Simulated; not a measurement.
F on the C site in diamond: one set of geometries, relaxed with PBE, evaluated (PAW, plane waves to 420 eV, 500 eV under r2SCAN) with PBE, r2SCAN.

Cell and caveats: 64-site cell; 2×2×2 shifted k-points; start: the C site; charged states image-corrected; finite-size errors of tenths of an eV.

```
quantity                                                               PBE  r2SCAN
--------------------------------------------------------------------  ----  ------
host gap (eV)                                                         4.13    4.34
ε(+1/0) above the VBM (eV)                                            1.28    0.71
ε(0/−1) above the VBM (eV)                                            2.65    2.97
neutral formation energy against graphite, F2 molecule in a box (eV)  7.12    6.67
largest moment on one atom at charge 0 (μB)                           0.29    0.35
largest moment on one atom at charge −1 (μB)                          0.23    0.26
```

PBE narrows the gap by 0.21 eV against r2SCAN, the highest level run, and moves the two levels in opposite directions: ε(+1/0) lies higher above the valence-band maximum with PBE, ε(0/−1) lower.

The program is a first-principles code.
